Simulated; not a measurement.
**WS2: element substitutions**

The reference is WS₂ in the 2H-MoS2 type structure (space group P6_3/mmc, No. 194; layered, stacked along the Cartesian z axis).

```
CELL_PARAMETERS angstrom
      3.17029     0.00000     0.00000
     -1.58515     2.74556     0.00000
      0.00000     0.00000    12.49303
ATOMIC_POSITIONS crystal
  W  0.33333 0.66667 0.25000
  W  0.66667 0.33333 0.75000
  S  0.33333 0.66667 0.62489
  S  0.66667 0.33333 0.12489
  S  0.66667 0.33333 0.37511
  S  0.33333 0.66667 0.87511
```

Each row replaces one element on all its sites; cell and atoms are relaxed.

Computed with r2SCAN+rVV10, no spin-orbit coupling, earlier PAW set.

```tsv
variant	shortest interatomic distance	c/a ratio	density
base	2.407 Å	3.941	7.57 g/cm³
W → I	2.518 Å	3.457	4.66 g/cm³
S → P	2.461 Å	4.055	8.07 g/cm³
S → C	___	___	___
```

Q: Complete the table.

A: 
- S → C, shortest interatomic distance: 1.697 Å
- S → C, c/a ratio: 2.837
- S → C, density: 8.16 g/cm³

No phonon test of stability was made. As relaxed here, S2I, WP2 and WC2 are hypothetical phases, not in the database extracts checked. The final runs are not spin-polarised. WC2 and S2I changed markedly on relaxing and no longer have the parent's bonding: the shortest distance is C–C in WC2, and in S2I it is S–S across the former gap between layers (I–S is 3.135 Å), not a metal–anion bond as in WS2. WP2 has a high density of states at the Fermi level and may be magnetic at this level.
